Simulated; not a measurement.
## CaCl₂ (P4₂/mnm, No. 136, 6 atoms in the cell; start mp-22904; a measured phase of this formula has another space group)

Level of theory: r²SCAN+rVV10 (PAW).

Settings: plane-wave cutoff 500 eV, 6×6×10 k mesh (along the axes of the cell as run), Fermi–Dirac smearing 0.05 eV, scalar-relativistic PAW data made under PBE.

Cell (relaxed at this level):

```
CaCl2
1.0
    6.36445     0.00000     0.00000
    0.00000     6.36445     0.00000
    0.00000     0.00000     4.14692
Ca Cl
2 4
Direct
  0.50000   0.50000   0.50000
  0.00000   0.00000   0.00000
  0.69746   0.69746   0.00000
  0.30254   0.30254   0.00000
  0.80254   0.19746   0.50000
  0.19746   0.80254   0.50000
```

- band gap: 5.88 eV (on the SCF k mesh)

Note: the relaxation could not lower the start's symmetry, so the cell can be a saddle point above a distorted one.

The computed numbers hold no vibrational or temperature effects.

A start named mp-… is a Materials Project structure, which need not be a measured phase.
